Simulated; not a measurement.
For MoS₂ (P-3m1, No. 164, 12 atoms in the cell: a slab of four layers with a wide vacuum gap between its periodic images, not the bulk crystal; start mp-1027525; a measured phase of this formula has another space group), PBEsol (PAW) gives:

| Quantity | Value |
|---|---|
| lattice constant a | 3.141 Å |
| cohesive energy | 5.60 eV/atom |
| band gap | 1.10 eV |

Problem. What does r²SCAN (plane waves, PAW) give for the same quantities?

Solution. 
- lattice constant a: 3.185 Å (rises by 1.4 %)
- cohesive energy: 4.82 eV/atom (decreases by 0.78 eV/atom)
- band gap: 1.22 eV (goes up by 0.12 eV)

Changes are worked out from the printed values.

Unless a cell is named, each level is at its own relaxed cell.

Spin–orbit coupling is included only where a level's name says +SOC; with heavier elements it mostly lowers gaps and can invert bands. Density-functional gaps are differences of (generalised) Kohn–Sham levels.

The crystal itself was run without spin with PBEsol, r²SCAN; a magnetic state was not tried in these runs.

Caveats: the relaxation could not lower the start's symmetry, so the cell can be a saddle point above a distorted one (PBEsol, r²SCAN). The program's density-functional and Hartree–Fock values are scalar-relativistic unless marked +SOC, with PAW data made under PBE.

A start named mp-… is a Materials Project structure, which need not be a measured phase.
